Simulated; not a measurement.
The starting structures come from a database of crystals and need not be the phases stable at ambient conditions.

Tunnelling through a barrier is set by its complex band structure: the current falls as exp(−2κd) with the smallest κ.

Data:

```xyz
2
Lattice="4.2766 0.0000 0.0000 0.0000 6.0480 0.0000 2.1383 3.0240 2.1383" Properties=species:S:1:pos:R:3 pbc="T T T"
Sr     0.0000     0.0000     0.0000
S      0.0000     3.0240     0.0000
```

The cell is taken as given.

Transport runs along the normal of the first two printed cell vectors, the (110) plane of the conventional cell.

The gap is the functional's own. No spin-orbit coupling. Mid-gap values are those at the computed energy nearest the middle.

**Question.** Estimate the band gap and the smallest decay constant κ at mid-gap that r2SCAN run with an electronic-structure code returns for this system.

**Answer.** Gap 2.93 eV on a 14×14×14 mesh; κ = 0.252 1/Å, at the zone centre.
